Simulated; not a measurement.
The slab is beta-cristobalite SiO2(111) with single silanols, 2x2 cell, lowest Si atoms H-capped and held; cell 10.3 x 10.3 Å at 60°; in-plane lattice constant set by hand; about 7 Å thick over the host's atoms, 24 atoms held. The numbers are results of PBE-D3(BJ) (plane waves to 420 eV, PAW), not measurements. k mesh 1 x 1 x 1. The slab states were run without spin polarisation. A thicker slab, a larger cell or a denser mesh can move such energies by a tenth of an eV or more. All energies are electronic energies at 0 K, without vibrations. Each state was relaxed from one prepared geometry.

One HCl a cell is brought to H2O placed on the surface. Relaxed result near the molecule:

| atom | x (Å) | y (Å) | z (Å) |
|---|---|---|---|
| Si(12) | 7.377 | 4.570 | 7.598 |
| O(29) | 5.901 | 5.226 | 7.476 |
| O(50) | 7.461 | 4.263 | 9.231 |
| H(51) | 8.338 | 4.141 | 9.623 |
| O(52) | 2.465 | 4.198 | 9.224 |
| H(53) | 3.386 | 4.170 | 9.559 |
| H(55) | 4.909 | 0.224 | 9.897 |
| O(w0) | 5.037 | 4.179 | 10.484 |
| H(w1) | 5.928 | 4.265 | 10.047 |
| H(w2) | 4.974 | 4.926 | 11.101 |
| Cl(b0) | 5.060 | 1.499 | 11.765 |
| H(b1) | 5.034 | 2.732 | 11.212 |

### Question
What is the adsorption energy against the free HCl and the slab before, and how much of it is dispersion?

### Answer
-0.40 eV (negative: bound); the D3 term gives -0.08 eV of it. Its closest contacts to the rest of the cell: H(b1)...O(w0) 1.62 Å, H(b1)...H(w1) 2.12 Å, H(b1)...H(w2) 2.20 Å.

The cristobalite slab is an idealised model of a hydroxylated silica surface, not a relaxed bulk phase.
